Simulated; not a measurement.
Structures of equal composition on the (100) surface of rock-salt TaC: Ru on all Ta sites of the second plane; Ru on all Ta sites of the top plane. The slabs share one bottom face, and each structure is named by its start. These are constructed structures in small cells; real faces may alloy, dewet or reconstruct in larger ones, and not all known structures of the face are among them. Thin slabs with RuTa5C6 in each 1x1 cell, Fermi-Dirac smearing of 0.1 eV. Bottom of the slabs: a bare face, its two planes held. Relaxed from the named starts with such symmetry as they have, on meshes of like density; energies extrapolated to zero smearing; no spin-orbit coupling, no U. Spin-polarised runs, if any, are marked in brackets, and their order is one that fits the cell; the others ran without spin.

Host crystal: rock-salt TaC, a metal or without a clear band gap (PBE).

These are PBE (plane waves to 420 eV, PAW) values and carry that method's errors.

### Question
Rank these by energy per 1x1 cell (lowest first), as PBE gives it.

### Answer
Ru on all Ta sites of the second plane (0.000 eV), Ru on all Ta sites of the top plane (0.841 eV)
